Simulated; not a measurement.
TiB2 under a change: biaxial strain +2.00 %, plane normal [001], relaxed out of plane

The parent structure is TiB₂ (space group P6/mmm, No. 191; a = 3.017 Å, c = 3.185 Å). Axes: x lies along a and z along c of the hexagonal cell.

It is then changed as follows: biaxial strain +2.00 %, plane normal [001], relaxed out of plane (Cartesian); in-plane vectors clamped, the third vector and the atoms free.

Calculations: PBEsol (plane waves to 420 eV, PAW, scalar-relativistic without spin-orbit coupling). Γ-centred 13×13×10 mesh, Fermi–Dirac width 0.05 eV.

The volume per atom grows by 0.26 Å³ (8.37 Å³ → 8.63 Å³) and the space group remains P6/mmm (No. 191). The shortest interatomic distance goes up by 3.5 pm to 177.7 pm and the band gap is still zero. The out-of-plane strain amounts to -0.93 % (rough) and the mean in-plane stress (compression positive) is -12.8 GPa (rough).

Final structure (turned so that z lies along the plane normal):

```xyz
3
Lattice="3.0777 0.0000 0.0000 1.5389 2.6654 0.0000 0.0000 0.0000 3.1554" Properties=species:S:1:pos:R:3 pbc="T T T"
Ti     0.0000     0.0000     0.0000
B      3.0777     1.7769     1.5777
B      1.5389     0.8885     1.5777
```

The mesh was chosen for an insulator and is coarse for the gapless case. Without a gap, meshes like the base's 13×13×10 leave anisotropic stresses uncertain by several tenths of a GPa, and small strain energies with them. Stability against distortions was not tested. The final runs are not spin-polarised.

The program is a code for electronic structure.
